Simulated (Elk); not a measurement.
A working Elk input for GdDy (P-6m2, 2 atoms in the cell) (DFT, PBEsol, all-electron FP-LAPW, Elk's shipped species files, default APW+lo basis):

```
tasks
  0

xctype
  22

spinpol
  .true.

reducebf
  0.5

nempty
  10

stype
  0

swidth
  0.00367493

maxscl
  100

avec
    6.6816757200   -0.0000002627    0.0000000000
   -3.3408376325    5.7865010447    0.0000000000
    0.0000000000    0.0000000000   10.9047515296

sppath
  './'

atoms
  2
  'Gd.in'
  1
  0.0000000000  0.0000000000  0.5000000000    0.0 0.0 -3.5
  'Dy.in'
  1
  0.3333333333  0.6666666667  0.0000000000    0.0 0.0 -2.5

ngridk
  6 6 3
```

The run converged in 48 iterations: total energy -637866.7658 eV; Fermi level (on the code's own zero) 6.35 eV; size of the cell's spin moment 12.26 μB; site moments (μB, in the program's spheres or projections) Gd 7.09, Dy 4.70. Each of these slips is then made, one at a time:

(1)
```diff
 stype
-  0
+  -1
```

(2)
```diff
-  0.00367493
+  0.03
```

(3)
```diff
-  'Dy.in'
+  'dy.in'
```

Problem. How does each altered input end?

Solution. 
(1) A value outside the range that the key allows. The program stopped before any SCF iteration, with the message: Error(getsdata): stype not defined : -1.

(2) A smearing width that is far too large. The run converged in 41 iterations without an error; against the sound input the total energy rises by 491 meV/atom and the size of the net moment goes from 6.13 to 6.06 μB/atom.

(3) A potential or basis that cannot be found. The program stopped before any SCF iteration, with the message: Error(readspecies): error opening species file ./dy.in.

The starting cell comes from a database of computed structures (which also holds hypothetical and non-ambient phases and stackings), without a prior relaxation at this level. Its lattice was rescaled by a random factor within 2.5 % of one. The magnetic order is the one reached from the typed start; others were not searched systematically. With U or open f shells several self-consistent states can exist. The f electrons are in the valence without U or exact exchange, which can misplace them near the Fermi level. Spin-orbit terms, which matter for f shells, are left out. Values depend on the basis (sphere radii, cutoffs, local orbitals), which need not be converged. Without a gap this mesh is coarse (it stands for a supercell whose shortest vector is 17 Å).

Left out of this page: 3 runs of the series outside the window shown, repeating another row's setting, or not comparable; 1 run of the series stopped by limits of time or memory.
